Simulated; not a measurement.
Surface: beta-cristobalite SiO2(111) with single silanols, 2x2 cell, lowest Si atoms H-capped and held; cell 10.3 x 10.3 Å at 60°; in-plane lattice constant set by hand; about 7 Å thick over the host's atoms, 24 atoms held. Calculation: PBE-D3(BJ) (plane waves to 420 eV, PAW). Sampling: 1x1x1 k points. The slab states were run without spin polarisation. Slab thickness, cell and mesh are as stated and are not converged limits. All energies are electronic energies at 0 K, without vibrations. Each state was relaxed from one prepared geometry.

End state of this step: H2O attacks the fragment of SiCl4 (once exchanged) and HCl forms. Atoms near the product:

| atom | x (Å) | y (Å) | z (Å) |
|---|---|---|---|
| O(48) | 9.968 | -0.380 | 9.168 |
| H(49) | 10.043 | 0.304 | 9.859 |
| O(50) | 7.647 | 4.172 | 9.166 |
| O(52) | 12.749 | 4.230 | 9.246 |
| Si(a0) | 7.298 | 4.773 | 10.611 |
| Cl(a2) | 10.664 | 1.926 | 11.395 |
| Cl(a3) | 5.391 | 4.300 | 11.199 |
| Cl(a4) | 7.463 | 6.816 | 10.671 |
| O(b0) | 8.375 | 4.079 | 11.644 |
| H(b1) | 9.698 | 2.813 | 11.358 |
| H(b2) | 8.324 | 4.333 | 12.578 |

Task: What energy does it take to move HCl into the gas, one a cell, with the surface relaxed behind it, and what are its closest contacts before it leaves?

Result: 0.40 eV. Its closest contacts to the rest of the cell: H(b1)...O(b0) 1.85 Å, Cl(a2)...H(49) 2.32 Å, H(b1)...H(b2) 2.38 Å.

The cristobalite slab is an idealised model of a hydroxylated silica surface, not a relaxed bulk phase.
